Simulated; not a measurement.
```xyz
28
Lattice="4.2148 0.0000 0.0000 0.0000 5.9557 0.0000 0.0000 0.0000 30.4491" Properties=species:S:1:pos:R:3 pbc="T T T"
In     0.0000     0.1204     0.1041
P      2.1074     1.5641    -0.0387
In     2.1074     3.0245     2.0866
P      0.0000     4.5078     2.1319
In     0.0000     0.0531     4.2294
P      2.1074     1.5427     4.2100
In     2.1074     3.0245     6.3263
P      0.0000     4.5134     6.3263
In     0.0000     0.0531     8.4232
P      2.1074     1.5427     8.4427
In     2.1074     3.0245    10.5661
P      0.0000     4.5078    10.5207
In     0.0000     0.1204    12.5485
P      2.1074     1.5641    12.6913
Zn     2.1074     2.8162    14.6783
Te     0.0000     4.4109    14.8819
Zn     0.0000    -0.0670    17.0999
Te     2.1074     1.4891    17.0276
Zn     2.1074     2.8889    19.2899
Te     0.0000     4.4479    19.3174
Zn     0.0000    -0.0783    21.5509
Te     2.1074     1.4788    21.5509
Zn     2.1074     2.8889    23.8119
Te     0.0000     4.4479    23.7843
Zn     0.0000    -0.0670    26.0018
Te     2.1074     1.4891    26.0741
Zn     2.1074     2.8162    28.4235
Te     0.0000     4.4109    28.2198
```

Level of theory: PBE (plane waves to 420 eV, PAW). No spin–orbit coupling; with elements this heavy it can move edges by tenths of an eV. Its k-point mesh 6×4×1, Fermi–Dirac width 0.01 eV.

Task: This cell holds two materials in layers. Name them, and give its gap.

Result: A (110) superlattice of 7 layers of InP and 7 of ZnTe (both in the zinc blende type), in-plane lattice that of InP; the cell holds In7P7Zn7Te7.
| Item | Result |
|---|---|
| PBE gap of the superlattice over the mesh and listed points off it | 0.47 eV |
